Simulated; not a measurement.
# Competing hops of interstitial H in KCl (Fm-3m), charge state +1

System: interstitial H in KCl (Fm-3m) (charge state +1). Calculation: PBE, PAW (plane waves to 420 eV).

64-site cell at the relaxed PBE lattice, the Γ point alone, smearing 0.01 eV, spin-restricted, no finite-size correction. Energies are static. The charge state is imposed; whether it is stable for some Fermi level was not computed. Sites that were not tried may lie lower.

Barriers: single points on a 2×2×2 k-point mesh shifted by half a step at the bands' geometries.

```
Route                                        Start site over the lowest site run (eV)  Hop (Å)  Forward barrier (eV)  Backward barrier (eV)   Neighbours at the start  Neighbours at the saddle                        Saddle order  Forward, on the band's own sampling (eV)
-------------------------------------------  ----------------------------------------  -------  --------------------  ---------------------  ------------------------  ------------------------  ----------------------------------  ----------------------------------------
several atoms move together, H the farthest                                      0.00     2.24                  0.35                   0.35  Cl at 1.57, Cl at 1.58 Å              Cl at 1.32 Å  not checked, on a symmetry element                                      0.35
```

Paths come from CI-NEB runs.  A band can be held on a symmetry element, so unchecked saddle points there may be too high. A further band (several atoms move together, H the farthest, 3.15 Å) gave 0.35 eV forward on its own sampling, 0.35 eV above the lowest site run, but a shoulder points to a second hump between its images, so it is not taken as a result.
